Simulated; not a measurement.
```
CELL_PARAMETERS angstrom
      3.86904     0.00000     0.00000
      0.00000     5.46735     0.00000
      0.00000     0.00000    26.15887
ATOMIC_POSITIONS crystal
  Si 0.00000 0.00647 0.00589
  Si 0.50000 0.25649 0.99926
  Si 0.50000 0.48376 0.07637
  Si 0.00000 0.73447 0.07645
  Si 0.00000 0.98746 0.15036
  Si 0.50000 0.23740 0.15052
  Si 0.50000 0.48648 0.22440
  Si 0.00000 0.73643 0.22440
  Si 0.00000 0.98746 0.29843
  Si 0.50000 0.23740 0.29827
  Si 0.50000 0.48376 0.37243
  Si 0.00000 0.73447 0.37235
  Si 0.00000 0.00647 0.44290
  Si 0.50000 0.25649 0.44954
  Be 0.50000 0.50370 0.51746
  Se 0.00000 0.75144 0.51975
  Be 0.00000 0.01589 0.58737
  Se 0.50000 0.25819 0.58755
  Be 0.50000 0.51113 0.65588
  Se 0.00000 0.75745 0.65561
  Be 0.00000 0.01173 0.72440
  Se 0.50000 0.25767 0.72440
  Be 0.50000 0.51113 0.79292
  Se 0.00000 0.75745 0.79318
  Be 0.00000 0.01589 0.86142
  Se 0.50000 0.25819 0.86125
  Be 0.50000 0.50370 0.93134
  Se 0.00000 0.75144 0.92905
```

Methods: PBE (plane waves to 420 eV, PAW); HSE06 (plane waves to 420 eV, PAW). Geometries and values that name no level are of the first. No spin–orbit coupling; PBE gaps are too small against experiment. Its k-point mesh 6×5×1, Fermi–Dirac width 0.01 eV. HSE06 ran on meshes of its own (5×4×5, 5×4×6); its edges and gaps are taken over the mesh and over extra points off it, mostly where PBE has its edges.

Q: This cell holds two materials in layers. Name them, and give its gap and band alignment.

A: A (110) superlattice of 7 layers of Si and 7 of BeSe (Si in the diamond structure, BeSe in zinc blende), in-plane lattice that of Si; the cell holds Si14Be7Se7. Offsets are the edge of BeSe less that of Si.
- strain of bulk BeSe held on this lattice, in plane and along the normal: +5.67 and +5.59 %, then -2.01 %
- PBE gap of the superlattice over the mesh and listed points off it: 0.76 eV
- valence offset, BeSe less Si (PBE): -1.18 eV
- conduction offset, BeSe less Si (PBE): +0.69 eV
- alignment (PBE): type I (straddling)
- valence offset, BeSe less Si (HSE06 edges on the PBE line-up): -1.41 eV
- conduction offset, BeSe less Si (HSE06 edges on the PBE line-up): +0.73 eV
- alignment (HSE06 edges on the PBE line-up): type I (straddling)
